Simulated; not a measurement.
Base system: SnTe in the rock salt structure (space group Fm-3m, No. 225).

```xyz
2
Lattice="0.0000 3.2046 3.2046 3.2046 0.0000 3.2046 3.2046 3.2046 0.0000" Properties=species:S:1:pos:R:3 pbc="T T T"
Te     0.0000     0.0000     0.0000
Sn     3.2046     3.2046     3.2046
```

Cartesian axes are those of the cell as printed.

All numbers come from PBE (PAW, no SOC), earlier PAW set.

Before the change:

The pressure comes out as 0.0 GPa and the band gap comes out as 0.05 eV.

Modification: biaxial strain −0.90 %, plane normal [001], relaxed out of plane (Cartesian); in-plane vectors clamped, the third vector and the atoms free.

Task: How does this affect the pressure and band gap?

Result: The pressure (mean of the normal stresses, compression positive) goes from zero to 0.8 GPa; the band gap goes from 0.05 eV to zero.

With Te present, leaving out spin-orbit coupling can change the band edges. No phonon test of stability was made. The final runs are not spin-polarised. The zero or small gap of SnTe can change with the level of theory.
